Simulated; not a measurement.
**Generalised stacking-fault line: BN (wurtzite, the less common polytype), prismatic {11-20} plane, cut in the gap of 1.28 Å between BBNN and BBNN layers, slip along <0001>**

Computed with PBE (plane waves to 420 eV, PAW).

One fault in a tilted periodic cell of 12 layers (15.327 Å high, held); atoms relax along the normal alone, which with the held height raises the peaks somewhat. Slip vector 4.225 Å long. k-points: Γ-centred 6×6×2 mesh; occupations: Fermi-Dirac, 0.050 eV; spin polarisation not allowed. No spin-orbit coupling.

(fraction of slip, γ (mJ/m²)): (0.000, 0); (0.083, 1586); (0.167, 5190); (0.250, 8405); (0.333, 9775); (0.417, 8166); (0.500, 7115); (0.583, 8166); (0.667, 9775); (0.750, 8404); (0.833, 5189); (0.917, 1586)

The highest fault energy on the line is 9780 mJ/m² at 0.33 of the slip. The first maximum (unstable fault energy) comes out as 9780 mJ/m² at 0.33, the inner minima (faults that can rest on this line) is 7120 mJ/m² at 0.50 and the steepest rise (ideal shear stress of rigid slip, from neighbouring points) is 100 GPa. The pressure of the held cell at the peak is 8.02 GPa.
